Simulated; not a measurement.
## HfN, thickness series

The parent structure is HfN in the rock salt structure (space group Fm-3m, No. 225; a = 4.548 Å). Axes: x, y, z lie along the cube axes.

Free-standing slabs (2 atom(s) a layer) normal to the z axis with 15 Å of vacuum; in-plane cell held at bulk.

Computed with PBE, without spin-orbit coupling, earlier PAW set.

Notes on the quantities. excess energy per area of both faces: slab less bulk energy over the cell's area: twice a surface energy; uncertain by up to 0.2 J/m²; layer's space group: with vacuum.

| change | excess energy per area of both faces | thickness between the outermost nuclei | layer's space group | shortest interatomic distance |
|---|---|---|---|---|
| base | – | – | – | 2.274 Å |
| 1 layer | – | – | P4/mmm (No. 123) | 2.274 Å |
| 2 layers | 2.9 J/m² | 2.35 Å | P4/nmm (No. 129) | ? |
| 3 layers | 2.8 J/m² | 4.74 Å | P4/mmm (No. 123) | ? |
| 4 layers | 3.0 J/m² | 6.91 Å | P4/nmm (No. 129) | 2.126 Å |
| 5 layers | 2.9 J/m² | 9.26 Å | P4/mmm (No. 123) | 2.164 Å |
| 7 layers | 2.9 J/m² | 13.79 Å | P4/mmm (No. 123) | 2.151 Å |

Question: Complete the table.

Answer: 
- 2 layers, shortest interatomic distance: 2.240 Å
- 3 layers, shortest interatomic distance: 2.140 Å

The excess energy carries the mismatch between the slab's and the bulk's meshes. Stability against distortions was not tested. The final runs are not spin-polarised. An odd electron count without spin: HfN.
